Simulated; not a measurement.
Input:

```xyz
2
Lattice="0.0000 2.6981 2.6981 2.6981 0.0000 2.6981 2.6981 2.6981 0.0000" Properties=species:S:1:pos:R:3 pbc="T T T"
P      1.3490     1.3490     1.3490
Al     0.0000     0.0000     0.0000
```

A single point on AlP with a change (pressure 4.5 GPa), its geometry relaxed with r2SCAN.

All numbers come from HSE06 (plane waves to 420 eV, PAW, with spin-orbit coupling). k-mesh 8×8×8 (Γ-centred); smearing 0.01 eV (Fermi–Dirac).

Question: Predict the band gap and valence-band top at Γ.

Answer: The band gap is 2.17 eV. The valence-band top at Γ (three highest Kramers pairs, from the VBM) comes out as 0.00, 0.00, -0.07 eV.

Single points use the geometry relaxed with r2SCAN. HSE06 was sampled on its mesh, a few special points and the semilocal edge points, so its gap is an upper bound. Load acts through the strain it causes; cell and atoms are relaxed under it. Whether these cells are dynamically stable was not tested. Tetrahedral semiconductors of this kind turn to denser phases somewhere between about 1 and 50 GPa; those were not computed, so compressed cells here can lie past the real transition. The cell was made from AlP in the zinc blende structure (space group F-43m, No. 216) by this change: pressure 4.5 GPa.

The program is a quantum-chemistry and plane-wave code.
